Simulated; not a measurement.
Electronic density of states of amorphous As28Se42, density 4.86 g/cm³, on a 2×2×2 Γ-centred mesh with a Gaussian width of 0.1 eV; energies count from the Fermi level, whose place inside the gap is arbitrary. Cell and mesh are small, so fine structure isn't converged. Level of theory: PBE-D3(BJ), scalar-relativistic without spin-orbit coupling, PAW (unnamed code default set, large-core Se) (plane waves to 420 eV). Sampling: a 2×2×2 Γ-centred mesh; Fermi-Dirac width 0.05 eV; no spin polarisation.

Preparation: random packing, an ab initio melt and quench, and a relaxation. It is a model cell: composition and starting density were chosen by hand, and all elements were melted together. The geometry includes D3(BJ) dispersion. Its density started from a set value of 4.58 and ended at 4.86 g/cm³. The quench (nominally 30 K/ps over its main leg) was far faster than any real one, so the model tends to hold more defects than a real film. Values belong to this one cell and scatter from quench to quench. The volume was free in the relaxation, at fixed shape. Stress components on the final sampling reach 0.5 GPa.

(E - EF (eV), states/(eV atom)): (-12.00, 0.15); (-11.90, 0.16); (-11.80, 0.25); (-11.70, 0.36); (-11.60, 0.24); (-11.50, 0.15); (-11.40, 0.07); (-11.30, 0.05); (-11.20, 0.24); (-11.10, 0.42); (-11.00, 0.41); (-10.90, 0.30); (-10.80, 0.23); (-10.70, 0.20); (-10.60, 0.16); (-10.50, 0.14); (-10.40, 0.18); (-10.30, 0.23); (-10.20, 0.26); (-10.10, 0.29); (-10.00, 0.31); (-9.90, 0.33); (-9.80, 0.40); (-9.70, 0.39); (-9.60, 0.36); (-9.50, 0.33); (-9.40, 0.31); (-9.30, 0.30); (-9.20, 0.26); (-9.10, 0.15); (-9.00, 0.07); (-8.90, 0.13); (-8.80, 0.10); (-8.70, 0.02); (-8.60, 0.02); (-8.50, 0.10); (-8.40, 0.13); (-8.30, 0.03); (-8.20, 0.00); (-8.10, 0.00); (-8.00, 0.00); (-7.90, 0.00); (-7.80, 0.00); (-7.70, 0.00); (-7.60, 0.00); (-7.50, 0.00); (-7.40, 0.00); (-7.30, 0.00); (-7.20, 0.00); (-7.10, 0.00); (-7.00, 0.00); (-6.90, 0.00); (-6.80, 0.00); (-6.70, 0.00); (-6.60, 0.00); (-6.50, 0.00); (-6.40, 0.00); (-6.30, 0.00); (-6.20, 0.05); (-6.10, 0.18); (-6.00, 0.36); (-5.90, 0.48); (-5.80, 0.50); (-5.70, 0.51); (-5.60, 0.50); (-5.50, 0.54); (-5.40, 0.61); (-5.30, 0.65); (-5.20, 0.64); (-5.10, 0.69); (-5.00, 0.65); (-4.90, 0.58); (-4.80, 0.65); (-4.70, 0.69); (-4.60, 0.68); (-4.50, 0.70); (-4.40, 0.70); (-4.30, 0.71); (-4.20, 0.68); (-4.10, 0.63); (-4.00, 0.59); (-3.90, 0.61); (-3.80, 0.68); (-3.70, 0.67); (-3.60, 0.68); (-3.50, 0.68); (-3.40, 0.69); (-3.30, 0.64); (-3.20, 0.65); (-3.10, 0.67); (-3.00, 0.62); (-2.90, 0.61); (-2.80, 0.66); (-2.70, 0.60); (-2.60, 0.55); (-2.50, 0.58); (-2.40, 0.68); (-2.30, 0.72); (-2.20, 0.68); (-2.10, 0.69); (-2.00, 0.67); (-1.90, 0.69); (-1.80, 0.76); (-1.70, 0.78); (-1.60, 0.78); (-1.50, 0.76); (-1.40, 0.77); (-1.30, 0.76); (-1.20, 0.71); (-1.10, 0.68); (-1.00, 0.68); (-0.90, 0.61); (-0.80, 0.53); (-0.70, 0.48); (-0.60, 0.42); (-0.50, 0.36); (-0.40, 0.19); (-0.30, 0.05); (-0.20, 0.01); (-0.10, 0.00); (0.00, 0.00); (0.10, 0.00); (0.20, 0.01); (0.30, 0.07); (0.40, 0.19); (0.50, 0.25); (0.60, 0.32); (0.70, 0.41); (0.80, 0.49); (0.90, 0.48); (1.00, 0.50); (1.10, 0.59); (1.20, 0.66); (1.30, 0.74); (1.40, 0.77); (1.50, 0.75); (1.60, 0.76); (1.70, 0.83); (1.80, 0.85); (1.90, 0.78); (2.00, 0.73); (2.10, 0.75); (2.20, 0.76); (2.30, 0.81); (2.40, 0.77)

The gap on this mesh is 0.66 eV; the broadening fills part of it in the curve.
